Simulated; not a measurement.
For GaSe (P-6m2, No. 187), LDA (plane waves, PAW) gives:

```
Property                    Value
-------------------  ------------
lattice parameter a       3.714 Å
lattice parameter c      15.639 Å
bulk modulus B0          27.1 GPa
cohesive energy      4.03 eV/atom
band gap                  0.79 eV
```

### Question
What does r²SCAN (PAW) give for the same quantities?

### Answer

- lattice constant a: 3.772 Å (goes up by 1.6 %)
- lattice parameter c: 16.670 Å (rises by 6.6 %)
- bulk modulus: 13.5 GPa (drops by 50 %)
- cohesive energy: 3.38 eV/atom (shrinks by 0.65 eV/atom)
- band gap: 1.59 eV (increases by 0.80 eV)

Changes are worked out from the printed values.

Unless a cell is named, each level is at its own relaxed cell (LDA 23.35, r²SCAN 25.68 Å³/atom).

Levels without +SOC have no spin–orbit coupling; where heavier elements are present it shifts gaps, mostly down, and can invert bands. Density-functional gaps are differences of (generalised) Kohn–Sham levels.

Caveats: LDA has no dispersion term either, though it tends to give short spacings of layers, chains or molecules (LDA); for a layered or molecular solid the relaxed cell lies over 5 % above the published volume, where the minimum can be shallow (r²SCAN); the bulk modulus is −V dP/dV from two relaxed cells at ±2 % in volume (LDA, r²SCAN); the cell comes from a level without a dispersion term, which matters for the spacing of layers, chains or molecules (r²SCAN). The program's density-functional and Hartree–Fock values are scalar-relativistic unless marked +SOC, with PAW data made under PBE.
